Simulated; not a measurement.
Take Ge in the diamond structure (space group Fd-3m, No. 227; a = 5.6744 Å) as the base.

Level of theory: r2SCAN (plane waves to 500 eV, PAW, spin-orbit coupling left out).

Before the change:

The band gap comes out as 0.36 eV, direct at Γ, where the electron mass is 0.017 mₑ. (Real Ge has its conduction-band edge at L, so this level of theory misorders the two valleys at this lattice constant.)

Now apply this change: an isotropic linear strain of −0.50 %; the atoms relax in the strained cell.

How does this affect the electron mass and band gap?

The conduction-band edge moves from Γ to L, so the electron mass is now that of another valley: 1.6 mₑ along k, 0.081 mₑ across; the band gap grows by 0.13 eV (0.36 eV → 0.49 eV).

Effective masses come from finite differences of ±0.01 Å⁻¹. Along k means along the line from Γ to the band edge. Gaps are read on the SCF mesh and a high-symmetry path. Stability against distortions was not tested.

The program is a code for electronic structure.
